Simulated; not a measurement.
# Step by step: formation energy of the neutral Li_i in CoP3 (Im-3)

Subject: the formation energy of the neutral Li_i in CoP3 (Im-3). Reaction: 4 CoP3 (Im-3) + Li (bcc) → cell A.

A: a supercell of 16 sites of CoP3 (Im-3) with Li off the lattice sites (12 P at 2.93 Å and 8 Co at 3.34 Å); an odd number of electrons; spin state with PBE: no moments.

Setting: static, neutral cells (PAW) whose structures rest at the PBE level. The program runs with its default PAW set. Other levels take these structures. The lattices are those relaxed with PBE, so at other levels the solids can be strained. A dispersion term (D3(BJ), or D4 for r2SCAN) was computed beside these levels and is taken off wherever the name lacks it. The cell is small for its defects, so this is an ordered compound on the host's lattice rather than an isolated defect. The value holds for the reservoirs listed; other chemical potentials shift it. The state moves with the level: A has a net moment of 0.4 μB with r2SCAN and 0.0 μB with PBE.

Total energies of the cells in eV, at zero smearing width. They compare only within one column; the weights balance every element.

```csv
cell,atoms,weight,r2SCAN
A: CoP3:Li_i,17,+1,-29849.69455
CoP3 (Im-3),16,−1,-29644.35044
Li (bcc),1,−1,-205.13307
```

r2SCAN: (-29849.69455) − (-29644.35044) − (-205.13307) = -0.211 eV.
